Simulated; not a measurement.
## Ladder of methods for the magnetic moment of L1₀ (CuAu-type) CoPt

Reference value: 1.6 μB (measured, temperature not stated, Co site, our sources range from 1.60 to 1.70; as tabulated in Paudyal et al. (2004), arXiv:cond-mat/0312215).

Problem. What do LDA, PBE, PBE-D4 and r²SCAN give, and how far is each from the reference?

Solution. 
```csv
level (code),value (μB),cell (Å³/atom),difference (μB)
LDA,1.75,12.59,+0.15
PBE,1.95,13.52,+0.35
PBE-D4,1.90,13.17,+0.30
r²SCAN,2.20,13.36,+0.60
```

Of the ranked levels LDA (+0.15 μB) comes nearest. Farthest off among them: r²SCAN (+0.60 μB). All 4 levels lie above the reference.

Computed moments are spin moments: for ferromagnetic elements the cell's total per atom, else within a sphere about the site; measured ones can hold an orbital part. Other magnetic orders were not compared. Spin-polarised runs: LDA (parallel moments), PBE (parallel moments), PBE-D4 (parallel moments), r²SCAN (parallel moments). Density-functional levels without +SOC have no spin–orbit coupling. Each level is taken at its own relaxed cell. Cutoffs differ between the levels; the k mesh is 20×20×16 for all. The program's density-functional and Hartree–Fock values are scalar-relativistic unless marked +SOC, with PAW data made under PBE.

Differences are worked out from the printed values.

The program is a first-principles code.
